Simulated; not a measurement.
For CsCl-type SrO (model structure), PBE-D4 (PAW) gives:

lattice parameter a: 3.111 Å
formation enthalpy: -2.418 eV/atom

**Question.** What does r²SCAN (plane waves, PAW) give for the same quantities?

**Answer.** 
- lattice constant a: 3.103 Å (decreases by 0.3 %)
- formation enthalpy: -2.598 eV/atom (moves by -0.180 eV/atom)

Changes are worked out from the printed values.

Unless a cell is named, each level is at its own relaxed cell (PBE-D4 15.06, r²SCAN 14.94 Å³/atom).

Caveats: a distance lies near a switch of the dispersion term, which can move the cell (PBE-D4). The program's density-functional and Hartree–Fock values are scalar-relativistic unless marked +SOC, with PAW data made under PBE.

A model structure was made by putting elements into a prototype or built by hand; it is no filed structure, need not be a known phase, and can be a saddle point held by its symmetry.
